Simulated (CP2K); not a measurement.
Input and output of a self-consistent single point for N2 (P1, 4 atoms in the cell) (CP2K).

Computed with LDA (Pade form), GPW, DZVP-MOLOPT-SR-GTH basis, GTH-PADE potentials (GTH_POTENTIALS) (CP2K).

The change in words: atoms moved at random. Reference geometry:
```xyz
4
Lattice="4.1672 0.0000 0.0000 -2.0836 3.6089 0.0000 0.0000 0.0000 7.0060" Properties=species:S:1:pos:R:3 pbc="T T T"
N      0.0000     2.4060     2.3045
N      2.0836     1.2030     4.7015
N      2.0836     1.2030     5.8075
N      0.0000     2.4060     1.1985
```

Reference input (self-consistent single point, DFT LDA (Pade form), GPW, DZVP-MOLOPT-SR-GTH basis, GTH-PADE potentials (GTH_POTENTIALS)): CUTOFF = 400 Ry; REL_CUTOFF = 40 Ry; KPOINTS/SCHEME = MONKHORST-PACK 5 5 3; XC_FUNCTIONAL = PADE; N/BASIS_SET = DZVP-MOLOPT-SR-GTH; N/POTENTIAL = GTH-PADE-q5; METHOD = GPW; EPS_DEFAULT = 1e-10; NGRIDS = 5; SCF_GUESS = ATOMIC; EPS_SCF = 1e-07; MAX_SCF = 100. This run's input differs from it in these lines:

```diff
@@ -65,6 +65,6 @@
       SCALED
-      N        0.33333300     0.66666700     0.32893000
-      N        0.66666700     0.33333300     0.67107000
-      N        0.66666700     0.33333300     0.82893000
-      N        0.33333300     0.66666700     0.17107000
+      N        0.33771300     0.66953200     0.33720100
+      N        0.67308300     0.33230000     0.66198600
+      N        0.67125300     0.34460200     0.82760900
+      N        0.31795100     0.65356700     0.17320400
     &END COORD
```

Log, with long lists cut:

```
 SCF WAVEFUNCTION OPTIMIZATION

  Step     Update method      Time    Convergence         Total energy    Change
     1 NoMix/Diag. 0.20E+00      -     0.82244899       -39.2456460889 -3.92E+01
     2 Broy./Diag. 0.20E+00      -     0.02372913       -38.5843648371  6.61E-01
     3 Broy./Diag. 0.20E+00      -     0.06831930       -39.4603404078 -8.76E-01
     4 Broy./Diag. 0.20E+00      -     0.00838176       -39.9747930654 -5.14E-01
     5 Broy./Diag. 0.20E+00      -     0.00769995       -39.7937963417  1.81E-01
     6 Broy./Diag. 0.20E+00      -     0.00004656       -39.7362643732  5.75E-02
   [... 7 lines left out ...]
    14 Broy./Diag. 0.20E+00      -     0.00000049       -39.7376474380  1.33E-06
    15 Broy./Diag. 0.20E+00      -     0.00000010       -39.7376472037  2.34E-07
    16 Broy./Diag. 0.20E+00      -     0.00000015       -39.7376473081 -1.04E-07
    17 Broy./Diag. 0.20E+00      -     0.00000001       -39.7376474260 -1.18E-07
  *** SCF run converged in    17 steps ***

  Overlap energy of the core charge distribution:               0.00000209532363
  Self energy of the core charge distribution:                -97.55015661874408
  Core Hamiltonian energy:                                     27.49956758431235
  Hartree energy:                                              39.78318205051551
  Exchange-correlation energy:                                 -9.47024253742751

  Total energy:                                               -39.73764742602012

 ENERGY| Total FORCE_EVAL ( QS ) energy [hartree]            -39.737647430975244

 FORCES| Atomic forces [hartree/bohr]
 FORCES|   Atom     x               y               z               |f|
 FORCES|      1 -3.92525455E-03 -4.66195235E-03 -9.20671760E-02   9.22686638E-02
   [... lines left out ...]

 STRESS| Analytical stress tensor [bar]
 STRESS|                        x                   y                   z
 STRESS|      x       -4.29139233115E+03  -4.88812017272E+01  -5.66008578457E+02
 STRESS|      y       -4.88812017272E+01  -4.39967603437E+03  -7.94101041965E+03
 STRESS|      z       -5.66008578457E+02  -7.94101041965E+03  -1.90412611508E+05
 STRESS| 1/3 Trace                                            -6.63678932913E+04
```

The run converged in 17 iterations. Against the reference run the free energy goes up by 57.3 meV/atom, the pressure goes from 0.93 to -6.64 GPa, the largest force goes from 1.243 to 5.823 eV/Å and the gap on the mesh goes from 7.017 to 6.398 eV.

The starting cell comes from a database of computed structures (which also holds hypothetical and non-ambient phases and stackings), without a prior relaxation at this level. For this run, on top of that: atoms moved at random. Values carry the incompleteness of an atom-centred basis. The pressure of about -7 GPa comes mainly from the N–N bonds, which the displacements stretch along c, and says little about the equilibrium volume: the cell is the same as in the reference run. Forces in this geometry exceed 1 eV/Å.
